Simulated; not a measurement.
Given:

Host crystal: zinc-blende InP, with a band gap (PBE, scalar-relativistic without spin-orbit coupling).

End structure of O on the 1x1 (110) surface of zinc-blende InP (cut with top plane In + P), one in a 2x1 cell, started at the site 'top P':

```xyz
21
Lattice="8.4287 0.0000 0.0000 0.0000 5.9600 0.0000 0.0000 0.0000 27.5000" Properties=species:S:1:pos:R:3 pbc="T T T"
In     2.1072     3.2797     9.9715
In     6.3215     3.2797     9.9715
P      0.0000     4.5328     9.3145
P      4.2144     4.5328     9.3145
In     0.0000    -0.1360    11.5677
In     4.2144    -0.1360    11.5677
P      2.1072     1.3599    11.6470
P      6.3215     1.3599    11.6470
In     2.1239     2.8628    13.7596
In     6.3048     2.8628    13.7596
P      0.0000     4.3544    13.7165
P      4.2144     4.3912    13.7550
In     0.0000    -0.1503    15.8587
In     4.2144    -0.1608    15.9560
P      2.1095     1.3632    15.8672
P      6.3192     1.3632    15.8672
In     2.2012     3.1980    17.6482
In     6.2275     3.1980    17.6482
P      0.0000     4.4599    18.1271
P      4.2144     4.5817    18.2692
O      0.0000     5.4646    19.2680
```

Model: 21-atom slab, 8.9 Å thick at the start under the adsorbate (thin: gaps and levels are the slab's own), 3x4x1 mesh, Fermi-Dirac 0.01 eV, dipole correction, single point; on the structure that PBE left under its start's symmetry; spin-polarised, no spin-orbit, no U, no dispersion correction. The starting moment vanished. The program's check for a lower electronic state was not made. At the end it is bonded to P. In PBE it is, or lies within 0.03 eV of, the lowest of the starts that converged; the order may differ at this level.

A negative adsorption energy means that the adsorbate is more stable on the surface than in its reference.

**Question.** What adsorption energy against ½ O2(g) at the same level does r2SCAN, at the PBE geometry and the start's symmetry give?

**Answer.** -1.66 eV

**Question.** Predict the change of the step from the bottom to the top vacuum level, against the clean slab from r2SCAN, at the PBE geometry and the start's symmetry.

**Answer.** 0.80 eV
